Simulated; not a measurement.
Consider Pd in the fcc (Cu type) structure (space group Fm-3m, No. 225; a = 3.841 Å; relaxed with 0.1 eV smearing). Axes: x, y, z lie along the cube axes.

Computed with Kohn–Sham DFT with the LDA functional, run with PAW and 420 eV plane waves, no spin-orbit coupling.

Strains are applied to the cell and any free atomic positions relax; under biaxial strain the out-of-plane vector relaxes too.

One change was made to it. Results:

| quantity | base | after |
|---|---|---|
| shortest interatomic distance | 2.716 Å | 2.648 Å |
| pressure (mean of the normal stresses, compression positive) | 0.0 GPa | 7.1 GPa |

Task: Which of these changes matches the shifts?
(A) biaxial strain +0.83 %, plane normal [111], relaxed out of plane
(B) biaxial strain −0.83 %, plane normal [111], relaxed out of plane
(C) biaxial strain −2.50 %, plane normal [111], relaxed out of plane
(D) biaxial strain +1.25 %, plane normal [111], relaxed out of plane
(E) biaxial strain +1.67 %, plane normal [111], relaxed out of plane

Result: C, biaxial strain −2.50 %, plane normal [111], relaxed out of plane. For comparison, the pressure in the other runs: biaxial strain −0.83 %, plane normal [111], relaxed out of plane gives 2.1 GPa; biaxial strain +0.83 %, plane normal [111], relaxed out of plane gives -1.9 GPa; biaxial strain +1.67 %, plane normal [111], relaxed out of plane gives -3.6 GPa; biaxial strain +1.25 %, plane normal [111], relaxed out of plane gives -2.8 GPa.

No phonon test of stability was made. All final runs are without spin polarisation.
